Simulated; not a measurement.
Terminations of the (111) face of beta Ga2O3 against the chemical potential of O. Δμ(O) runs from -3.04 eV (Ga-rich) to 0 (O-rich), a span set by the bulk's formation energy; reservoirs: alpha gallium, ½ O2(g). Values are surface energies in J/m², without vibrational terms. Labels give the top and bottom planes; other terminations than these are not in the comparison.

Calculation: PBE (plane waves to 420 eV, PAW).

```tsv
Δμ(O) (eV)	3 O / 3 O (stoichiometric)	2 Ga / 2 Ga (excess 4 Ga)
-3.04	1.21	1.25
-2.43	1.21	1.94
-1.82	1.21	2.63
-1.21	1.21	3.32
-0.61	1.21	4.01
0.00	1.21	4.70
```
